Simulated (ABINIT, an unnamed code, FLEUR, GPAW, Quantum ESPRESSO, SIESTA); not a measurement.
**One structure in several programs: TiN (Fm-3m, 2 atoms in the cell)**

Self-consistent single point, at a second geometry (lattice scaled by 0.98). First geometry:

```yaml
crystal:
  lattice:
    - [0.00000, 2.14141, 2.14141]
    - [2.14141, 0.00000, 2.14141]
    - [2.14141, 2.14141, 0.00000]
  atoms:
    - { symbol: Ti, position: [0.00000, 0.00000, 0.00000] }
    - { symbol: N, position: [0.50000, 0.50000, 0.50000] }
```

Shared settings, as the unnamed code writes them: kpoints.mp_grid.grid = 17 17 17; scf.occupations.method = fermi_dirac; scf.occupations.width = 0.0037 Ry. Potentials and cutoffs stand in the table.

```json
[
 {"code": "Quantum ESPRESSO", "model": "PBE, SSSP 1.1.2 efficiency (PBE) pseudopotentials", "ΔF from the first geometry (meV/atom)": "4.6", "pressure (GPa)": "10.13", "cutoff": "50 Ry"},
 {"code": "GPAW", "model": "PBE, GPAW PAW datasets PBE (gpaw-data 1.0.1)", "ΔF from the first geometry (meV/atom)": "10.7", "pressure (GPa)": "–", "cutoff": "950 eV"},
 {"code": "SIESTA", "model": "GGA PBE, numerical atomic orbitals DZP, PseudoDojo PBE standard norm-conserving potentials (rewritten from UPF to PSML)", "ΔF from the first geometry (meV/atom)": "1.5", "pressure (GPa)": "9.78", "cutoff": "grid 300 Ry"},
 {"code": "ABINIT", "model": "PBE, norm-conserving pseudopotentials (PseudoDojo nc-sr-05 PBE standard)", "ΔF from the first geometry (meV/atom)": "5.4", "pressure (GPa)": "10.55", "cutoff": "84 Ry"},
 {"code": "unnamed code", "model": "PBE, default PAW files", "ΔF from the first geometry (meV/atom)": "5.4", "pressure (GPa)": "10.06", "cutoff": "30.9 Ry"},
 {"code": "FLEUR", "model": "PBE, all-electron FLAPW (FLEUR), scalar-relativistic valence", "ΔF from the first geometry (meV/atom)": "5.8", "pressure (GPa)": "–", "cutoff": "Kmax 4.4 1/bohr"}
]
```

For the unnamed code (by 0.5 GPa) the energy change implies a higher mean pressure, against the two pressures, than for the other programs: a sign of finite-basis (Pulay) stress.

A dash marks a value that a program does not give, or that is left out as unsure.

On the unnamed code's run: spin polarisation is off; with an odd number of electrons in the cell that forces a metal, and a magnetic state may lie lower.

The spread over the programs that give each value: ΔF from the first geometry within 9.2 meV/atom; pressure within 0.77 GPa.

SIESTA uses small atom-centred bases, whose incompleteness enters pressures, forces and empty levels differently from a plane-wave cutoff. FLEUR treats all electrons, but the usual bases taken here (sphere radii, linearisation, local orbitals, empty states) were not tested for convergence, so the values are no reference for the others. The unnamed code's pressure is given at a fixed set of plane waves, as the other plane-wave codes print theirs; with its correction for the finite basis it is 10.55 GPa (the shift of 0.49 GPa shows how far the cutoff is from converged). The pressure of GPAW is left out: its cutoff lies under the one at which its stress was checked.

The starting cell comes from a database of computed structures (which also holds hypothetical and non-ambient phases and stackings), without a prior relaxation at this level. Its lattice was rescaled by a random factor within 2.5 % of one. For this run, on top of that: lattice scaled by 0.98.

Left out of this page: Elk (not drawn, or without a comparable value).

Keys are those of the unnamed code.
